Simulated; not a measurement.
Start of a relaxation of (Ga,Si)(N,C) alloy cell Ga7CN7Si (wurtzite start), prepared with a machine-learned potential:

```xyz
16
Lattice="6.4144 0.0000 0.0000 0.0000 5.5477 -0.0006 0.0000 -0.0006 5.2090" Properties=species:S:1:pos:R:3 pbc="T T T"
Ga     0.0215     1.8425     0.0055
Ga     3.1856     1.8425     0.0055
Ga     1.6036     4.6470     0.0086
Ga     4.8108     4.6106    -0.0031
Si     1.6036     0.9110     2.5992
Ga     4.8108     0.8755     2.5975
Ga     3.2233     3.7190     2.6046
Ga    -0.0161     3.7190     2.6046
N      0.1839     1.7889     2.0081
N      3.0232     1.7889     2.0081
N      1.6036     4.7877     2.0082
C      4.8108     4.5966     1.9408
N      1.6036     0.9156     4.3902
N      4.8108     0.9814     4.5693
N      3.1540     3.6759     4.5762
N      0.0532     3.6759     4.5762
```

Calculation: PBE (plane waves to 420 eV, PAW). Spin–orbit coupling is left out. Its k-point mesh 3×4×4, Fermi–Dirac width 0.01 eV.

Held fixed: nothing of the cell; free forces relaxed under 0.03 eV/Å.

Task: What does it relax into, and how much energy is released?

Result: The energy falls by 0.046 eV, and the end has space group Pm, which the start had and the run cannot lower.

```xyz
16
Lattice="6.4319 0.0000 0.0000 0.0000 5.5306 -0.0012 0.0000 -0.0011 5.2134" Properties=species:S:1:pos:R:3 pbc="T T T"
Ga     0.0154     1.8467    -0.0114
Ga     3.2006     1.8467    -0.0114
Ga     1.6080     4.6228    -0.0028
Ga     4.8239     4.5980     0.0162
Si     1.6080     0.9202     2.5888
Ga     4.8239     0.8602     2.6149
Ga     3.2125     3.7061     2.6173
Ga     0.0034     3.7061     2.6173
N      0.1620     1.7782     1.9948
N      3.0540     1.7782     1.9948
N      1.6080     4.7757     1.9944
C      4.8239     4.5551     1.9651
N      1.6080     0.9188     4.3913
N      4.8239     0.9630     4.5878
N      3.1790     3.6805     4.5844
N      0.0369     3.6805     4.5844
```
